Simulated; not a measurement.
System: interstitial H in rhombohedral GeTe (charge state +1). Method: PBE, PAW (plane waves to 420 eV).

54-site cell at the relaxed PBE lattice, one k-point at (0.125, 0.250, 0.250), smearing 0.01 eV, spin-restricted, no finite-size correction. Static, classical nuclei. Spin-orbit coupling is left out. The charge state is imposed; whether it is stable for some Fermi level was not computed. Sites that were not tried may lie lower.

Barriers: single points on a 2×2×2 k-point mesh shifted by half a step along c at the bands' geometries (they differ from the bands' own by up to 0.06 eV, and are uncertain by about as much).

The step: a concerted move, in which Ge travels most (a rearrangement that moves the defect's centre by under 1 Å). Atoms about the jump, Cartesian Å from the middle of the jump, before and after:

```json
[
 {"atom": "Ge1", "x0": "-0.35", "y0": "-0.20", "z0": "0.32", "x1": "0.35", "y1": "0.20", "z1": "-0.32"},
 {"atom": "H2", "x0": "-0.34", "y0": "-0.10", "z0": "-1.24", "x1": "-0.91", "y1": "-0.60", "z1": "-0.77"},
 {"atom": "Te3", "x0": "-0.37", "y0": "2.31", "z0": "1.20", "x1": "-0.33", "y1": "2.31", "z1": "1.13"},
 {"atom": "Te4", "x0": "1.83", "y0": "-1.45", "z0": "1.21", "x1": "1.83", "y1": "-1.44", "z1": "1.14"},
 {"atom": "Te5", "x0": "1.80", "y0": "1.04", "z0": "-2.55", "x1": "1.71", "y1": "1.05", "z1": "-2.52"},
 {"atom": "Te6", "x0": "-2.55", "y0": "-1.46", "z0": "1.19", "x1": "-2.56", "y1": "-1.45", "z1": "1.24"},
 {"atom": "Te7", "x0": "-0.36", "y0": "-2.65", "z0": "-2.55", "x1": "-0.40", "y1": "-2.68", "z1": "-2.53"},
 {"atom": "Te8", "x0": "-2.52", "y0": "1.04", "z0": "-2.55", "x1": "-2.54", "y1": "1.02", "z1": "-2.54"},
 {"atom": "Ge9", "x0": "1.78", "y0": "1.05", "z0": "3.31", "x1": "1.77", "y1": "1.03", "z1": "3.28"},
 {"atom": "Ge10", "x0": "3.95", "y0": "-0.16", "z0": "-0.38", "x1": "4.00", "y1": "-0.14", "z1": "-0.39"},
 {"atom": "Ge11", "x0": "1.84", "y0": "3.47", "z0": "-0.39", "x1": "1.87", "y1": "3.58", "z1": "-0.38"}
]
```

Task: Predict the transition state.

Result: 
| atom | x | y | z |
|---|---|---|---|
| Ge1 | 0.09 | 0.05 | -0.08 |
| H2 | -0.82 | -0.45 | -1.25 |
| Te3 | -0.35 | 2.34 | 1.16 |
| Te4 | 1.83 | -1.48 | 1.17 |
| Te5 | 1.71 | 1.03 | -2.42 |
| Te6 | -2.44 | -1.39 | 1.21 |
| Te7 | -0.40 | -2.68 | -2.54 |
| Te8 | -2.56 | 1.03 | -2.55 |
| Ge9 | 1.77 | 1.04 | 3.31 |
| Ge10 | 3.99 | -0.14 | -0.38 |
| Ge11 | 1.88 | 3.56 | -0.39 |
It lies 0.39 eV above the start and 0.062 eV above the end. The saddle point's order was not checked, and it lies on a symmetry element of the cell, where a band can be held.
